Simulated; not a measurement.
NH2 on the 1x1 (111) surface of fcc Cu, one in a 2x2 cell: adsorption energies (eV for each) against NH3(g) − ½ H2(g) (plane waves, PAW). Structures relaxed with PBE; the other functionals are single points on them, with slab and gas at the same level. No dispersion, zero-point or thermal terms. Rows are starts at which the adsorbate stayed.

Slab: 19 atoms, 6.2 Å thick at the start under the adsorbate (thin: gaps and levels are the slab's own); k 6x6x1, smearing 0.1 eV, dipole-corrected; 8 atoms held, the rest relaxed; each run with such symmetry as its start has; spin-polarised, no spin-orbit, no U, no dispersion correction.

```
site                                     PBE  RPBE
--------------------------------------  ----  ----
hollow Cu-Cu-Cu over Cu at depth 4.1 Å  0.63  0.88
bridge Cu-Cu (span 2.6 Å)               0.41  0.64
```

RPBE moves the energies by 0.24 eV on average against PBE and puts 'bridge Cu-Cu (span 2.6 Å)' lowest, as PBE does.

The program is an electronic-structure code.
